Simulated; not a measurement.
Base system: Mg2Sn (space group Fm-3m, No. 225; a = 6.818 Å; relaxed with 0.1 eV smearing). Axes: x, y, z lie along the cube axes.

Calculations: PBE (PAW, scalar-relativistic without spin-orbit coupling).

Strains are applied to the cell and any free atomic positions relax; under biaxial strain the out-of-plane vector relaxes too.

One change was made to it. Results:

```json
[
 {"quantity": "shortest interatomic distance", "base": "2.952 Å", "after": "2.934 Å"},
 {"quantity": "pressure (mean of the normal stresses, compression positive)", "base": "0.0 GPa", "after": "0.8 GPa"}
]
```

Which of these changes matches the shifts?
A. biaxial strain +1.00 %, plane normal [001], relaxed out of plane
B. biaxial strain +0.50 %, plane normal [001], relaxed out of plane
C. biaxial strain −1.50 %, plane normal [001], relaxed out of plane
D. biaxial strain −2.50 %, plane normal [001], relaxed out of plane
E. biaxial strain −3.00 %, plane normal [001], relaxed out of plane

C, biaxial strain −1.50 %, plane normal [001], relaxed out of plane. For comparison, the pressure in the other runs: biaxial strain −2.50 %, plane normal [001], relaxed out of plane gives 1.4 GPa; biaxial strain +0.50 %, plane normal [001], relaxed out of plane gives -0.2 GPa; biaxial strain +1.00 %, plane normal [001], relaxed out of plane gives -0.5 GPa; biaxial strain −3.00 %, plane normal [001], relaxed out of plane gives 1.7 GPa.

No phonon test of stability was made.
